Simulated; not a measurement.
Subject: the formation energy of PtAu (CsCl type, Pm-3m) from the elements. Reaction: Pt (fcc) + Au (fcc) → PtAu (CsCl type). The sign is products less reactants. The value is per atom of the solid.

PtAu (CsCl type, Pm-3m), 2 atoms in the cell; this is a structure built by hand that this text hasn't matched to a measured one, k-point mesh 16×16×16 on the run's own vectors.
```xyz
2
Lattice="3.2276 0.0000 0.0000 0.0000 3.2276 0.0000 0.0000 0.0000 3.2276" Properties=species:S:1:pos:R:3 pbc="T T T"
Au     0.0000     0.0000     0.0000
Pt     1.6138     1.6138     1.6138
```

Pt (fcc, Fm-3m), 1 atom in the cell, k-point mesh 26×26×26 on the run's own vectors. Conventional cell: a = 3.9722 Å, b = 3.9722 Å, c = 3.9722 Å, α = 90.00°, β = 90.00°, γ = 90.00°.

Au (fcc, Fm-3m), 1 atom in the cell, k-point mesh 24×24×24 on the run's own vectors. Conventional cell: a = 4.158 Å, b = 4.158 Å, c = 4.158 Å, α = 90.00°, β = 90.00°, γ = 90.00°.

Plane-wave PAW calculations with the program, its default PAW set, cutoff 420 eV. The structures are at rest with PBE; other levels are single points on them. Neutral cells; Fermi-Dirac smearing of at most 0.10 eV in the solids, energies taken to zero width. The lattices are those relaxed with PBE, so at other levels the solids can be strained, which adds to the spread. A D3(BJ) dispersion term is included only where the name says so. No zero-point or thermal terms. Spin-orbit coupling is left out.

Levels: PBE, PBE+D3(BJ), LDA, PBEsol, RPBE.

Q: At which levels does the right-hand side lie lower?

A: uphill: PBE (0.12), PBE+D3(BJ) (0.13), LDA (0.13), PBEsol (0.13), RPBE (0.12) (values in eV/atom; within 0.02 eV/atom of zero counts as too close to call). The levels span only 0.01 eV/atom, too little to tell them apart.
